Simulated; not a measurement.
BP: electrons 5.0×10^21 cm⁻³

The reference is BP in the zinc blende structure (space group F-43m, No. 216; a = 4.537 Å).

It is then changed as follows: 0.117 electrons added to each cell, a density of 5.0×10^21 cm⁻³, with a uniform compensating background at fixed cell and a 300 K Fermi–Dirac width.

Calculations: r2SCAN, no SOC. k-mesh 29×29×29 (Γ-centred); smearing 0.0259 eV (Fermi–Dirac).

| quantity | base | changed | shift |
|---|---|---|---|
| gap between the host's bands | 1.41 eV | 1.37 eV | -0.04 eV |
| gap character | indirect, Γ → a point along ⟨100⟩, 1.15 Å⁻¹ from Γ | indirect, Γ → a point along ⟨100⟩, 1.15 Å⁻¹ from Γ | – |
| Fermi level relative to the doped band's edge (positive inside the band; to 0.05 eV) | – | +0.65 eV | – |

Cost of the whole job for the changed cell (relaxation, final SCF and bands): about 50 core-seconds (a rough figure).

Carriers are added with a uniform compensating background; total energy and stress of such cells depend on the potential's zero and are not compared. Relaxations can't break the symmetry they start with, and stability was not tested.
